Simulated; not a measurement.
A 32-atom cell of Cd(Se,Te) started in the zinc blende structure, site fractions Se 0.500, Te 0.500, short-range order -0.12 among the nearest mixed sites (0 is random, a negative value favours unlike neighbours), space group P1 at the end. The mixed sublattice has 16 sites.

The mixing enthalpy is taken against the end members in the zinc blende type (which need not be the stable form of CdSe), relaxed in the same cell and mesh.

These are PBE (plane waves to 420 eV, PAW) values and carry that method's errors. No spin–orbit coupling; with elements this heavy it can move edges by tenths of an eV. Its k-point mesh 3×3×3, Fermi–Dirac width 0.01 eV.

| cell | energy at zero smearing (eV) | PBE gap (eV) |
|---|---|---|
| CdSe | -219596.740 | 0.495 |
| CdTe | -243765.424 | 0.583 |
| Cd2SeTe | -231680.732 | 0.399 |

Task: Work out the mixing enthalpy per mixed site and the interaction parameter Ω of a regular solution, and the gap bowing b.

Result: With x = 8/16 of the second end member, ΔH = [-231680.732 − 8/16 × (-219596.740) − 8/16 × (-243765.424)] / 16 = 21.9 meV against the separate end members. Ω = ΔH / x(1 − x) = 88 meV. b = [8/16 × 0.495 + 8/16 × 0.583 − 0.399] / x(1 − x) = 0.56 eV, from this one cell.
